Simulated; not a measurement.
We consider PbI₂ (R-3m, No. 166, 6 atoms in the cell; start mp-540789), described by PBE-D4 (plane waves, PAW).

Run with plane-wave cutoff 500 eV, 10×10×10 k mesh, gaussian smearing 0.02 eV, scalar-relativistic PAW data made under PBE.

Cell (relaxed at this level):

```yaml
crystal:
  lattice:
    - [2.27274, 1.31217, 13.99137]
    - [-2.27274, 1.31217, 13.99137]
    - [0.00000, -2.62433, 13.99137]
  atoms:
    - { symbol: Pb, position: [0.00000, 0.00000, 0.00000] }
    - { symbol: Pb, position: [0.50000, 0.50000, 0.50000] }
    - { symbol: I, position: [0.87848, 0.87848, 0.87848] }
    - { symbol: I, position: [0.12152, 0.12152, 0.12152] }
    - { symbol: I, position: [0.71182, 0.71182, 0.71182] }
    - { symbol: I, position: [0.28818, 0.28818, 0.28818] }
```

Problem. Give the computed band gap.

Solution. 
band gap: 2.19 eV (on the SCF k mesh)

Note: the relaxation could not lower the start's symmetry, so the cell can be a saddle point above a distorted one.

Spin–orbit coupling is not included; with these elements it can move the gap by several tenths of an eV or more.

Static lattice: no zero-point or thermal effects.

Computing time: very roughly 3 core-minutes.

A start named mp-… is a Materials Project structure, which need not be a measured phase.
